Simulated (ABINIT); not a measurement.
A working ABINIT input for NaBr (Cm, 2 atoms in the cell) (DFT, revPBE, plane waves, norm-conserving pseudopotentials (PseudoDojo nc-sr-05 PBE standard, files made for PBE)):

```
# NaBr, PseudoDojo nc-sr-05 PBE standard
pp_dirpath "./"
pseudos "Na.upf, Br.upf"
acell 3*1.0 Angstrom
rprim
         0.0000000000    2.9615400000    2.9615400000
         2.9615400000    0.0000000000    2.9615400000
         2.9615400000    2.9615400000    0.0000000000
natom 2
ntypat 2
znucl 11 35
typat 1 2
xred
         0.0016600000    0.0016990000    0.0030350000
         0.4983400000    0.4983010000    0.4969650000
ecut 44
ixc 14
occopt 1
nband 10
kptopt 1
ngkpt 5 5 5
nshiftk 1
shiftk 0 0 0
nstep 50
tolvrs 1.0e-11
diemac 12
prtwf 0
prtden 0
prtvol 1
enunit 2
```

The run converged in 12 iterations: free energy E − TS -1676.52 eV; top of the valence band (on the code's own zero) 0.05 eV; gap on the k-point mesh 4.48 eV; pressure 2.65 GPa; largest force (vector length) 0.069 eV/Å. Each of these slips is then made, one at a time:

(1)
```diff
-tolvrs 1.0e-11
+toldfe 0.001
```

(2)
```diff
-acell 3*1.0 Angstrom
+acell 3*1.0
```

**Question.** Predict the outcome of each change.

**Answer.** 
(1) A convergence threshold that is too loose. The run converged in 5 iterations without an error; against the sound input the free energy hardly moves (within 1 meV/atom), the pressure goes from 2.65 to 3.01 GPa, the largest force stays at 0.069 eV/Å and the gap on the mesh hardly changes (4.483 to 4.481 eV).

(2) Cell lengths in the wrong unit (bohr against Å). The run ended unconverged after 50 iterations.

The starting cell comes from a database of computed structures (which also holds hypothetical and non-ambient phases and stackings), without a prior relaxation at this level. Its atoms were displaced at random from the sites of space group no. 225. The potentials were made for another functional than the one used.

Left out of this page: 3 runs of the series outside the window shown, repeating another row's setting, or not comparable.
